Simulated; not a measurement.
**MgB2, response to strain**

Consider MgB$_{2}$ (space group P6/mmm, No. 191; a = 3.064 Å, c = 3.498 Å; relaxed with 0.1 eV smearing). Axes: x lies along a and z along c of the hexagonal cell.

Strains are applied to the cell and any free atomic positions relax.

Method: PBEsol, PAW, 420 eV (spin-orbit coupling left out).

Notes on the quantities. pressure: mean of the normal stresses, compression positive; energy relative to the base: free energy F.

```tsv
change	volume per atom	pressure	energy relative to the base
base	9.48 Å³	0.0 GPa	0 meV/atom
uniaxial strain ε_xx = −3.00 %	9.19 Å³	5.7 GPa	+12 meV/atom
uniaxial strain ε_xx = −2.50 %	9.24 Å³	4.7 GPa	+8.2 meV/atom
uniaxial strain ε_xx = −1.50 %	9.34 Å³	2.8 GPa	+2.9 meV/atom
uniaxial strain ε_xx = −0.50 %	9.43 Å³	0.9 GPa	+0.3 meV/atom
uniaxial strain ε_xx = +0.50 %	9.53 Å³	-0.9 GPa	+0.3 meV/atom
uniaxial strain ε_xx = +1.00 %	9.57 Å³	-1.7 GPa	+1.3 meV/atom
uniaxial strain ε_xx = +1.50 %	9.62 Å³	-2.5 GPa	+2.8 meV/atom
uniaxial strain ε_xx = +2.50 %	9.72 Å³	-4.1 GPa	+7.8 meV/atom
uniaxial strain ε_xx = +3.00 %	9.76 Å³	?	?
```

Question: Fill in the withheld entries from the trend.

Answer: 
- uniaxial strain ε_xx = +3.00 %, pressure: -4.9 GPa
- uniaxial strain ε_xx = +3.00 %, energy relative to the base: +11 meV/atom

Stability against distortions was not tested. The final runs are not spin-polarised.
